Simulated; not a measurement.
**R-3m CaC6: response to strain**

Take CaC₆ (space group R-3m, No. 166; a = 4.326 Å, c = 13.294 Å (hexagonal axes); the known calcium–graphite intercalation compound, cell relaxed with PBEsol) as the base. Axes: x lies along a and z along c of the hexagonal cell.

Strains are applied to the cell and any free atomic positions relax; under biaxial strain the out-of-plane vector relaxes too.

Levels (PAW): PBEsol (420 eV, no spin-orbit coupling); r2SCAN (500 eV, no spin-orbit coupling).

Pressures by level, all at the geometries relaxed with PBEsol:

```json
[
 {"case": "base", "PBEsol": "0.0 GPa", "r2SCAN": "0.9 GPa"},
 {"case": "biaxial strain −3.91 %, plane normal [001], relaxed out of plane", "PBEsol": "25.6 GPa", "r2SCAN": "26.6 GPa"},
 {"case": "isotropic strain +0.77 %", "PBEsol": "-4.8 GPa", "r2SCAN": "-4.0 GPa"},
 {"case": "uniaxial strain ε_xx = +3.94 %", "PBEsol": "-10.3 GPa", "r2SCAN": "-9.5 GPa"},
 {"case": "uniaxial strain ε_zz = −0.53 %", "PBEsol": "0.4 GPa", "r2SCAN": "1.3 GPa"}
]
```

Single points use the geometry relaxed with PBEsol. Their cutoffs differ, which shifts pressures a little. Without a gap, meshes like the base's 13×13×13 leave anisotropic stresses uncertain by several tenths of a GPa, and small strain energies with them. No phonon test of stability was made. The final runs are not spin-polarised.
